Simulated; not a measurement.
Start of a relaxation of zinc blende ZnS, (110) cell, strained to GaAs (held in plane at the lattice of GaAs) (the substrate's cell is 0.1 % off cubic on its mesh, so the two in-plane strains differ):

```
CELL_PARAMETERS angstrom
      4.06417     0.00000     0.00000
      0.00000     5.74176     0.00000
      0.00000     0.00000     3.70369
ATOMIC_POSITIONS crystal
  Zn 0.00000 0.00000 0.00000
  S  0.50000 0.25000 0.00000
  Zn 0.50000 0.50000 0.50000
  S  0.00000 0.75000 0.50000
```

Level of theory: PBE (plane waves to 420 eV, PAW). Scalar-relativistic, without spin–orbit coupling. Its k-point mesh 8×6×8, Fermi–Dirac width 0.01 eV.

Held fixed: cell quantities a, b, angles; free forces relaxed under 0.01 eV/Å.

What does it relax into, and how much energy is released?

The energy falls by 0.018 eV, and the end has space group Imm2, which the start had and the run cannot lower.

```
CELL_PARAMETERS angstrom
      4.06417     0.00000     0.00000
      0.00000     5.74176     0.00000
      0.00000     0.00000     3.72903
ATOMIC_POSITIONS crystal
  Zn 0.00000 0.00486 0.00000
  S  0.50000 0.24514 0.00000
  Zn 0.50000 0.50486 0.50000
  S  0.00000 0.74514 0.50000
```
